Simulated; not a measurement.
**Mg on the Zr site + O vacancy (Mg_Zr+V_O) in monoclinic ZrO2**

Level of theory: PBE, PAW (plane waves to 420 eV). The supercell holds 96 host sites (2×2×2 repeats of the unit cell), with a 2×2×2 shifted k-point sampling for the final energies. Sites at the start: the Zr site; O(2,4-fold) 2.17 Å away. Energies of charged states are corrected for periodic images (point charge plus alignment at distant sites). Dielectric constants: PBE linear response of the host. These values are not converged in cell size to better than tenths of an eV.  Spin–orbit coupling is left out. Each state is the lowest found from its start.

Formation energies E_f are given with the Fermi level at the valence-band maximum. Chemical conditions: O-rich (Δμ(O) = 0.00 eV, Δμ(Zr) = -10.26 eV, Δμ(Mg) = -5.37 eV, bounded by rock-salt MgO; only phases computed here count, gases as isolated molecules at 0 K); Zr-rich (Δμ(O) = -5.13 eV, Δμ(Zr) = 0.00 eV, Δμ(Mg) = -0.24 eV, bounded by rock-salt MgO; only phases computed here count, gases as isolated molecules at 0 K). Reference phases: Mg: hcp Mg, O: O2 molecule in a box, Zr: hcp Zr.

```
charge         moment (μB)  point group  largest move off a lattice site (Å)  image correction with alignment (eV)  E_f, O-rich (eV)  E_f, Zr-rich (eV)
------  ------------------  -----------  -----------------------------------  ------------------------------------  ----------------  -----------------
+2†     not spin-polarised            –                                 0.29                                 -0.41                 –                  –
+1†                    1.0            –                                 0.30                                 -0.24                 –                  –
0       not spin-polarised           C1                                 0.29                                  0.00              2.47               2.47
```

† Not settled in this cell, so no level is given: charge +2: a level filled in part, carriers not clearly localised, level within 0.1 eV of a band edge or past it; charge +1: level within 0.1 eV of a band edge or past it.

Point groups are those of the whole cell at tolerances of 0.03 and 0.1 Å ("near" where only the looser one holds); none is given for unsettled states.

Flagged in the runs: a host whose relaxation on this sampling wasn't shown to rest, a strain field that reaches the edge of the cell.

All states together cost roughly 3.0 core-hours.
